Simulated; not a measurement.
Structures of equal composition on the (000-1) surface of 4H silicon carbide (C plane on top): (√3x√3)R30° B adatom at H3; (√3x√3)R30° B adatom at T4. The slabs share one bottom face, and each structure is named by its start. These are constructed structures in small cells; real faces may alloy, dewet or reconstruct in larger ones, and not all known structures of the face are among them. Slabs of about 11 Å with all that they carry, Fermi-Dirac smearing of 0.025 eV. Bottom of the slabs: H caps. Relaxed from the named starts with such symmetry as they have, on meshes of like density; energies extrapolated to zero smearing; no spin-orbit coupling, no U. Spin-polarised runs, if any, are marked in brackets, and their order is one that fits the cell; the others ran without spin. Where a second, spin-polarised start was run, the lower counts.

Host crystal: 4H silicon carbide, with a band gap (PBE, scalar-relativistic without spin-orbit coupling).

Calculation: PBE (plane waves to 420 eV, PAW).

Problem. Rank these by energy per 1x1 cell (lowest first), as PBE gives it.

Solution. (√3x√3)R30° B adatom at H3 (0.000 eV, gap 1.90 eV on the mesh), (√3x√3)R30° B adatom at T4 (0.259 eV (3 B–C bonds formed), gap 2.00 eV on the mesh)
